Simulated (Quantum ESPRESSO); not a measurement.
Worked example: self-consistent single point of GaCuGeSe₄ (I-4, 7 atoms in the cell) in Quantum ESPRESSO.

Method of the run: PBEsol+U, PseudoDojo standard norm-conserving (PBESOL) pseudopotentials (plane waves; Quantum ESPRESSO).

```
CELL_PARAMETERS angstrom
      2.75320    -2.75320     5.40529
      2.75320     2.75320     5.40529
     -2.75320    -2.75320     5.40529
ATOMIC_POSITIONS crystal
  Ga 0.00000 0.50000 0.50000
  Cu 0.50000 0.75000 0.25000
  Ge 0.50000 0.25000 0.75000
  Se 0.52858 0.11832 0.11400
  Se 0.00432 0.35310 0.88168
  Se 0.47142 0.64258 0.64690
  Se 0.99568 0.88600 0.35742
```

Reference input (self-consistent single point, DFT, PBEsol, plane waves, PseudoDojo standard norm-conserving (PBESOL) pseudopotentials): ecutwfc = 95 Ry; occupations = fixed; potentials = {Ga: Ga.upf, Cu: Cu.upf, Ge: Ge.upf, Se: Se.upf}; K_POINTS = automatic 3 3 3 0 0 0; nbnd = 57; conv_thr = 1e-09 Ry; mixing_beta = 0.5. This run's input differs from it in these lines:

```diff
@@ -37,2 +37,4 @@
 3 3 3  0 0 0
+HUBBARD {ortho-atomic}
+U Cu-3d 3
```

Output, abridged:

```
     Self-consistent Calculation

     iteration #  1     ecut=    95.00 Ry     beta= 0.50

     =================== HUBBARD OCCUPATIONS ===================
     ------------------------ ATOM    2 ------------------------
     Tr[ns(  2)] =   9.76502
     eigenvalues:
       0.970  0.972  0.977  0.977  0.985

     Number of occupied Hubbard levels =    9.7650

     Threshold (ethr) on eigenvalues was too large:
     Diagonalizing with lowered threshold

     total energy              =   -1678.98206184 Ry
     estimated scf accuracy    <       0.24368949 Ry

     iteration #  2     ecut=    95.00 Ry     beta= 0.50

     total energy              =   -1679.03512951 Ry
     estimated scf accuracy    <       0.16803684 Ry

     iteration #  3     ecut=    95.00 Ry     beta= 0.50

     total energy              =   -1679.06264233 Ry
     estimated scf accuracy    <       0.00779788 Ry

   [... 6 blocks of this kind left out ...]

     iteration # 10     ecut=    95.00 Ry     beta= 0.50

     total energy              =   -1679.06397514 Ry
     estimated scf accuracy    <          3.0E-09 Ry

     iteration # 11     ecut=    95.00 Ry     beta= 0.50
     End of self-consistent calculation

     =================== HUBBARD OCCUPATIONS ===================
     ------------------------ ATOM    2 ------------------------
     Tr[ns(  2)] =   9.84395
     eigenvalues:
       0.981  0.983  0.983  0.983  0.991

     Number of occupied Hubbard levels =    9.8440

     highest occupied, lowest unoccupied level (ev):     8.1126    9.0736

!    total energy              =   -1679.06397514 Ry
     estimated scf accuracy    <          1.6E-10 Ry

     Hubbard energy            =       0.01692280 Ry

     convergence has been achieved in  11 iterations

     Forces acting on atoms (cartesian axes, Ry/au):

     atom    1 type  1   force =    -0.00000000    0.00000000    0.00000000
     atom    2 type  2   force =     0.00000000    0.00000000    0.00000000
   [... lines left out ...]

     Total force =     0.009503     Total SCF correction =     0.000027

          total   stress  (Ry/bohr**3)                   (kbar)     P=       -6.71
  -0.00004302   0.00000000   0.00000000           -6.33        0.00        0.00
  -0.00000000  -0.00004302   0.00000000           -0.00       -6.33        0.00
   0.00000000   0.00000000  -0.00005077            0.00        0.00       -7.47

   JOB DONE.
```

The run converged in 11 iterations. Against the reference run the pressure goes from -0.77 to -0.67 GPa, the largest force goes from 0.194 to 0.122 eV/Å and the gap on the mesh goes from 0.776 to 0.961 eV.

The starting cell comes from a database of computed structures (which also holds hypothetical and non-ambient phases and stackings), without a prior relaxation at this level. Spin polarisation is off. The U value is a test value, and it acts here on the nearly full d shell of Cu.

Cost on one core of a shared machine: roughly 4 min.
